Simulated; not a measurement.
Starting structure for C on the 1x1 (10-10) surface of wurtzite AlN (cut with top plane Al + N), one in a 2x1 cell, started at the site 'top Al'.

Host crystal: wurtzite AlN, with a band gap (PBE, scalar-relativistic without spin-orbit coupling).

```xyz
33
Lattice="6.2605 0.0000 0.0000 0.0000 5.0182 0.0000 0.0000 0.0000 28.5000" Properties=species:S:1:pos:R:3 pbc="T T T"
Al     1.5651     5.1306     9.9986
Al     4.6954     5.1306     9.9986
N      1.5651     1.8725     9.7801
N      4.6954     1.8725     9.7801
Al     0.0000     2.4583    10.5517
Al     3.1303     2.4583    10.5517
N      0.0000     4.3731    10.6282
N      3.1303     4.3731    10.6282
Al     0.0000     5.0106    12.4874
Al     3.1303     5.0106    12.4874
N      0.0000     1.8946    12.4474
N      3.1303     1.8946    12.4474
Al     1.5651     2.4809    13.3250
Al     4.6954     2.4809    13.3250
N      1.5651     4.3993    13.3470
N      4.6954     4.3993    13.3470
Al     1.5651     4.9900    15.1750
Al     4.6954     4.9900    15.1750
N      1.5651     1.8903    15.1530
N      4.6954     1.8903    15.1530
Al     0.0000     2.5016    16.0126
Al     3.1303     2.5016    16.0126
N      0.0000     4.4037    16.0526
N      3.1303     4.4037    16.0526
Al     0.0000     4.9673    17.9483
Al     3.1303     4.9673    17.9483
N      0.0000     1.8640    17.8718
N      3.1303     1.8640    17.8718
Al     1.5651     2.6215    18.5014
Al     4.6954     2.6215    18.5014
N      1.5651     4.3816    18.7199
N      4.6954     4.3816    18.7199
C      1.5651     2.6215    20.5199
```

The numbers are results of PBE (plane waves to 420 eV, PAW), not measurements.

Slab: 33 atoms, 8.9 Å thick at the start under the adsorbate (thin: gaps and levels are the slab's own); k 3x4x1, smearing 0.01 eV, dipole-corrected; 16 atoms held, the rest relaxed; held to the start's symmetry, so lower structures may exist; spin-polarised, no spin-orbit, no U, no dispersion correction. Held atoms (counted from 1): 1, 2, 3, 4, 5, 6, 7, 8, 9, 10, 11, 12, 13, 14, 15, 16.

Q: Which atoms move most when this structure relaxes, how far, and what energy is gained?

A: the energy falls by 2.84 eV; the adsorbate paired with a surface N atom. The run ends with a moment of 2.0 μB a cell. At the end it is bonded to Al + N. In PBE it is, or lies within 0.03 eV of, the lowest of the starts that converged. Moves over a fifth of the largest (Å, atoms counted from 1):

```csv
atom,Δx,Δy,Δz
C33,0.00,1.13,-0.83
Al29,0.00,-0.65,0.36
N31,0.00,0.54,0.23
```

Path of the relaxation:

| step | E − E_final (eV) |
|---|---|
| 1 | 2.837 |
| 3 | 2.300 |
| 5 | 1.579 |
| 7 | 0.745 |
| 10 | 0.404 |
| 12 | 0.125 |
| 14 | 0.007 |
| 16 | 0.000 |
